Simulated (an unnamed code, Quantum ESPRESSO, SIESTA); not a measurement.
## Zr (P-1, 2 atoms in the cell) computed with different codes at matched settings

Self-consistent single point, at a second geometry (atoms moved at random). First geometry:

```
Zr
1.0
    3.20911     0.00000     0.00000
   -1.60455     2.77917     0.00000
    0.00000     0.00000     5.12412
Zr
2
Cartesian
  0.00000   1.85278   1.28103
  1.60455   0.92639   3.84309
```

Second geometry:
```
CELL_PARAMETERS angstrom
      3.20911     0.00000     0.00000
     -1.60455     2.77917     0.00000
      0.00000     0.00000     5.12412
ATOMIC_POSITIONS crystal
  Zr 0.33740 0.66208 0.25049
  Zr 0.66260 0.33792 0.74951
```

Shared settings, as the unnamed code writes them: kpoints.mp_grid.grid = 16 16 9; scf.occupations.method = gaussian; scf.occupations.width = 0.136 eV. Potentials and cutoffs stand in the table.

```csv
code,model,ΔF from the first geometry (meV/atom),pressure (GPa),largest force (eV/Å),cutoff
unnamed code,"PBE, PAW files",0.5,2.31,0.048,420 eV
Quantum ESPRESSO,"PBE, SSSP 1.1.2 efficiency (PBE) pseudopotentials",0.5,2.26,0.048,40 Ry
SIESTA,"GGA PBE, numerical atomic orbitals DZP, PseudoDojo PBE standard norm-conserving potentials (rewritten from UPF to PSML)",0.6,0.65,0.055,grid 300 Ry
```

The spread over the programs that give each value: ΔF from the first geometry within 0.1 meV/atom; pressure within 1.66 GPa; largest force within 0.007 eV/Å.

SIESTA uses small atom-centred bases, whose incompleteness enters pressures, forces and empty levels differently from a plane-wave cutoff. The unnamed code's pressure is given at a fixed set of plane waves, as the other plane-wave codes print theirs. In the pressure, SIESTA (by 1.63) lies more than 1 GPa from the median of the plane-wave programs.

The starting cell comes from a database of computed structures (which also holds hypothetical and non-ambient phases and stackings), without a prior relaxation at this level. Its lattice was rescaled by a random factor within 2.5 % of one. For this run, on top of that: atoms moved at random.

Keys are those of the unnamed code.
